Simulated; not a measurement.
Structures of equal composition on the (100) surface of rock-salt TiN: Sc on all Ti sites of the second plane; Sc on all Ti sites of the top plane. The slabs share one bottom face, and each structure is named by its start. These are constructed structures in small cells; real faces may alloy, dewet or reconstruct in larger ones, and not all known structures of the face are among them. Slabs of about 13 Å with all that they carry, Fermi-Dirac smearing of 0.1 eV. Bottom of the slabs: a bare face, its two planes held. Relaxed from the named starts with such symmetry as they have, on meshes of like density; energies extrapolated to zero smearing; no spin-orbit coupling, no U. Spin-polarised runs, if any, are marked in brackets, and their order is one that fits the cell; the others ran without spin.

Host crystal: rock-salt TiN, a metal or without a clear band gap (PBE).

These are PBE (plane waves to 420 eV, PAW) values and carry that method's errors.

Question: Put the candidates in order of energy per 1x1 cell, lowest first, for PBE.

Answer: Sc on all Ti sites of the top plane (0.000 eV), Sc on all Ti sites of the second plane (0.266 eV)
